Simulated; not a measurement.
# L1₂ (Cu3Au-type) ScPt₃

Level of theory: PBE (plane waves, PAW).

Numerical settings: plane-wave cutoff 520 eV, scalar-relativistic PAW data made under PBE.

Cell (relaxed at this level):

```
Pt3Sc
1.0
    4.00510     0.00000     0.00000
    0.00000     4.00510     0.00000
    0.00000     0.00000     4.00510
Sc Pt
1 3
Direct
  0.00000   0.00000   0.00000
  0.50000   0.50000   0.00000
  0.00000   0.50000   0.50000
  0.50000   0.00000   0.50000
```

```yaml
lattice_parameter_a: 4.005 Å
```

Spin–orbit coupling is not included.

Static lattice: no zero-point or thermal effects.

The result took very roughly 80 core-seconds.
